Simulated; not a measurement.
## Habitual settings against a tight run: Lu (P1, 4 atoms in the cell)

Self-consistent single point.

```
CELL_PARAMETERS angstrom
      3.49264     0.00000     0.00000
     -1.74632     3.02471     0.00000
      0.00000     0.00000    11.23759
ATOMIC_POSITIONS crystal
  Lu 0.97650 0.99676 0.99982
  Lu 0.03245 0.03544 0.50238
  Lu 0.32900 0.65445 0.24990
  Lu 0.66205 0.31336 0.74790
```

Method: PBE (plane waves, PAW).

Base settings: basis.ecutwfc = 420 eV; kpoints.mp_grid.grid = 8 8 2; hamiltonian.xc = pbe; hamiltonian.pseudopotentials = {kind: paw} (the program's default PAW files); scf.occupations.method = cold; scf.occupations.width = 0.05 eV.

Tight run (finer mesh or higher cutoff; not a proven limit): basis.ecutwfc: 420 eV → 590 eV; kpoints.mp_grid.grid: 8 8 2 → 11 11 3; scf.convergence.dr2_threshold: default (1e-07 eV) → 1e-09 eV. It gave Fermi level (on the code's own zero) 13.46 eV; pressure -1.02 GPa; largest force (vector length) 0.257 eV/Å.

Quick runs, as changes from the base:
- A: the base itself
- B: basis.ecutwfc: 420 eV → 250 eV; kpoints.mp_grid.grid: 8 8 2 → 1 1 1; scf.occupations.width: 0.05 eV → 0.136 eV
- C: basis.ecutwfc: 420 eV → 335 eV; kpoints.mp_grid.grid: 8 8 2 → 2 2 2; scf.occupations.method: cold → gaussian; scf.occupations.width: 0.05 eV → 0.2 eV
- D: basis.ecutwfc: 420 eV → 335 eV; kpoints.mp_grid.grid: 8 8 2 → 6 6 6
- E: basis.ecutwfc: 420 eV → 295 eV; kpoints.mp_grid.grid: 8 8 2 → 4 4 4

Energies are extrapolated to zero smearing width, which holds to low order in the width alone.

Dashes: time of B, C, E, under 30 s.

The count of work is k-points × plane waves × bands × iterations; it is no time. Core times come from one kind of shared machine and are given to one figure; runs under 30 s give none.

Pressures in the table are the program's without its Pulay estimate, at a fixed set of plane waves; the tight run's value above holds the estimate.

The starting cell was generated: these elements placed on a structure prototype, without a prior relaxation; it need not be a known phase or ordering of this composition. Its atoms were displaced at random from the sites of space group no. 194.

| run | energy less tight (meV/atom) | pressure less tight (GPa) | largest miss in a force vector (eV/Å) | count of work / tight | core time / tight (rough) |
|---|---|---|---|---|---|
| A | 1.4 | -0.21 | 0.015 | 0.19 | 0.4 |
| B | -1650.7 | -25.87 | 1.500 | 0.0016 | – |
| C | -479.6 | -8.24 | 0.039 | 0.019 | – |
| D | 3.2 | -0.20 | 0.009 | 0.22 | 0.8 |
| E | 35.2 | -3.01 | 0.031 | 0.058 | – |

Among the runs at the tight run's level, the energy misses run from 1.4 to 1650.7 meV/atom.

Left out of this page: 1 run of the series outside the window shown, repeating another row's setting, or not comparable.

Keys are those of the program.
